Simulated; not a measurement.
## Nb4GaSe8 under a change: pressure 0.7 GPa

Start from Nb4GaSe8 (space group F-43m, No. 216; a = 10.3650 Å).

Perturbation: cell and atoms relaxed at a pressure of 0.7 GPa.

All numbers come from PBEsol (plane waves to 420 eV, PAW, without spin-orbit coupling). Γ-centred 6×6×6 mesh, Fermi–Dirac width 0.05 eV.

- Volume per atom = 21.23 Å³ (base 21.41 Å³)
- Density = 6.46 g/cm³ (base 6.40 g/cm³)
- Lattice parameter a = 10.335 Å (base 10.365 Å)
- Shortest interatomic distance = 2.421 Å (base 2.429 Å)
- Enthalpy H = E + PV relative to the base's energy = +0.09 eV/atom
- Band gap = zero (base zero)

Final structure:

```
Nb4GaSe8
1.0
    0.00000     5.16761     5.16761
    5.16761     0.00000     5.16761
    5.16761     5.16761     0.00000
Nb Ga Se
4 1 8
Direct
  0.14695   0.14695   0.55915
  0.14695   0.55915   0.14695
  0.55915   0.14695   0.14695
  0.14695   0.14695   0.14695
  0.75000   0.75000   0.75000
  0.88525   0.88525   0.34425
  0.88525   0.34425   0.88525
  0.34425   0.88525   0.88525
  0.88525   0.88525   0.88525
  0.38636   0.38636   0.38636
  0.38636   0.38636   0.84092
  0.38636   0.84092   0.38636
  0.84092   0.38636   0.38636
```

Load acts through the strain it causes; cell and atoms are relaxed under it. Stability against distortions was not tested. The final runs are not spin-polarised. With an odd number of electrons per primitive cell, such a run can only give a zero gap. The real compound is a Mott insulator at ambient pressure, with one unpaired electron per Nb4 cluster, so the zero gap here doesn't show that it is a metal.

The program is a first-principles code.
